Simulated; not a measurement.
Structures of equal composition on the (100) surface of rock-salt TaC: Mo on all Ta sites of the second plane; Mo on all Ta sites of the top plane. The slabs share one bottom face, and each structure is named by its start. These are constructed structures in small cells; real faces may alloy, dewet or reconstruct in larger ones, and not all known structures of the face are among them. Slabs of about 11 Å with all that they carry, Fermi-Dirac smearing of 0.1 eV. Bottom of the slabs: a bare face, its two planes held. Relaxed from the named starts with such symmetry as they have, on meshes of like density; energies extrapolated to zero smearing; no spin-orbit coupling, no U. Spin-polarised runs, if any, are marked in brackets, and their order is one that fits the cell; the others ran without spin.

Host crystal: rock-salt TaC, a metal or without a clear band gap (PBE).

Computed with r2SCAN, at the PBE geometry (plane waves to 500 eV, PAW).

### Question
Order them by energy per 1x1 cell (lowest first) at the level r2SCAN, at the PBE geometry.

### Answer
Mo on all Ta sites of the second plane (0.000 eV), Mo on all Ta sites of the top plane (0.143 eV)
